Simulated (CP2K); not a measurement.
Short convergence ladders for the (001) slab of WSi2 (cut from a parent of space group no. 139; 6 atoms in the cell)

```yaml
crystal:
  lattice:
    - [3.20037, 0.00000, 0.00000]
    - [0.00000, 3.20037, 0.00000]
    - [0.00000, 0.00000, 20.47942]
  atoms:
    - { symbol: Si, position: [0.50000, 0.50000, 0.65819] }
    - { symbol: Si, position: [0.00000, 0.00000, 0.34181] }
    - { symbol: W, position: [0.00000, 0.00000, 0.59530] }
    - { symbol: Si, position: [0.00000, 0.00000, 0.46760] }
    - { symbol: Si, position: [0.50000, 0.50000, 0.53240] }
    - { symbol: W, position: [0.50000, 0.50000, 0.40470] }
```

Base method: CP2K 2026.2 with PBE, GPW, DZVP-MOLOPT-SR-GTH basis, GTH-PBE potentials (GTH_POTENTIALS).

Base settings: CUTOFF = 500 Ry; REL_CUTOFF = 50 Ry; SMEAR/METHOD = GAUSSIAN; SIGMA = 0.1 eV; KPOINTS/SCHEME = MONKHORST-PACK 5 5 1; XC_FUNCTIONAL = PBE; Si/BASIS_SET = DZVP-MOLOPT-SR-GTH-q4; Si/POTENTIAL = GTH-PBE-q4; W/BASIS_SET = DZVP-MOLOPT-SR-GTH-q14; W/POTENTIAL = GTH-PBE-q14.

Core times come from one kind of shared machine, to one figure; runs under 30 s give none. They scatter by as much as the trend in the vacuum ladder: the 20 Å vacuum's longer time than the 30 Å one's is no real effect of cell size, nor is 420 Ry's longer time than 500 Ry's one of the cutoff.

**The vacuum**

The mesh stays at the base's, so the ladder's end is converged at best in this setting alone.

Only quantities that move along the ladder and can be compared are tabulated; forces are left out, as grid noise moves with the cell.

| vacuum between outermost atoms (Å) | free energy less the last step's (meV/atom) | core time / last (rough) |
|---|---|---|
| 3.0 | -80.46 | 0.7 |
| 5.0 | -4.68 | 0.7 |
| 7.0 | -0.44 | 0.8 |
| 10.0 | 0.00 | 0.7 |
| 14.0 | 0.00 | 0.8 |
| 20.0 | 0.00 | 2 |
| 30.0 | 0.00 | 1 |

Smallest vacuum between outermost atoms (Å) that holds the free energy within 1 meV/atom of the last step, with all finer ones: 7.0; the step before is off by 4.7 meV/atom.

**The k-point mesh**

Moved along: GAMMA_CENTERED.

Only quantities that move along the ladder and can be compared are tabulated.

| KPOINTS/SCHEME | free energy less the last step's (meV/atom) | largest difference of a force vector from the last step's (eV/Å) |
|---|---|---|
| MONKHORST-PACK 2 2 1 | 196.47 | 2.155 |
| MONKHORST-PACK 4 4 1 | 20.45 | 0.129 |
| MONKHORST-PACK 5 5 1 | 3.96 | 0.108 |
| MONKHORST-PACK 7 7 1 | 1.24 | 0.062 |
| MONKHORST-PACK 9 9 1 | 1.18 | 0.053 |
| MONKHORST-PACK 12 12 1 | -0.14 | 0.006 |
| MONKHORST-PACK 16 16 1 | -0.12 | 0.003 |
| MONKHORST-PACK 23 23 1 | 0.00 | 0.000 |

Coarsest KPOINTS/SCHEME that holds the free energy within 2 meV/atom of the last step, with all finer ones: MONKHORST-PACK 7 7 1; the step before is off by 4.0 meV/atom.

Coarsest KPOINTS/SCHEME that holds the forces within 0.02 eV/Å of the last step, with all finer ones: MONKHORST-PACK 12 12 1; the step before is off by 0.053 eV/Å.

**The cutoff of the density grid**

The mesh stays at the base's, so the ladder's end is converged at best in this setting alone.

Only quantities that move along the ladder and can be compared are tabulated.

```csv
CUTOFF,largest difference of a force vector from the last step's (eV/Å),core time / last (rough)
250 Ry,0.009,0.3
300 Ry,0.001,0.3
350 Ry,0.003,0.4
420 Ry,0.000,0.5
500 Ry,0.000,0.3
600 Ry,0.000,0.6
750 Ry,0.000,0.8
1000 Ry,0.000,1
```

Coarsest CUTOFF that holds the forces within 0.005 eV/Å of the last step, with all finer ones: 300 Ry, at about 0.3 of the last step's time; the step before is off by 0.009 eV/Å.

On the base run: the starting cell has typed, rounded lattice constants, without a prior relaxation at this level. The slab is cut from that crystal, and its faces are unrelaxed. Its lattice was rescaled by up to half a per cent. Spin polarisation is off. Values carry the incompleteness of an atom-centred basis. Without a gap this mesh is coarse (it stands for a supercell whose shortest in-plane vector is 16 Å).

Left out of this page: 1 run of the series outside the window shown, repeating another row's setting, or not comparable.
